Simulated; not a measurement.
**A computed series for Cs2HfI6: pressure series**

Start from Cs₂HfI₆ (space group Fm-3m, No. 225; a = 11.5225 Å).

Cell and atoms are relaxed at each pressure.

Level of theory: PBEsol, spin-orbit coupling left out.

Computed cases, in order: pressure −1 GPa; 0 GPa (base); pressure 0.9 GPa; pressure 2.1 GPa; pressure 4.5 GPa; pressure 9 GPa; pressure 15 GPa; pressure 30 GPa.

### Question
Between which two neighbouring cases does the gap turn between direct and indirect?

### Answer
Between pressure 2.1 GPa (1.81 eV, indirect, Γ → Γ–X (50 % along)) and pressure 4.5 GPa (1.63 eV, direct at Γ). The whole series: pressure −1 GPa: 2.29 eV, indirect, Γ → X; 0 GPa (base): 2.02 eV, indirect, Γ → X; pressure 0.9 GPa: 1.91 eV, indirect, Γ → X; pressure 2.1 GPa: 1.81 eV, indirect, Γ → Γ–X (50 % along); pressure 4.5 GPa: 1.63 eV, direct at Γ; pressure 9 GPa: 1.38 eV, direct at Γ; pressure 15 GPa: 1.10 eV, direct at Γ; pressure 30 GPa: 0.51 eV, direct at Γ.

Spin-orbit coupling, missing from the scalar runs, can matter with Hf and I. Load acts through the strain it causes; cell and atoms are relaxed under it. Whether these cells are dynamically stable was not tested. Competing high-pressure phases were not computed.
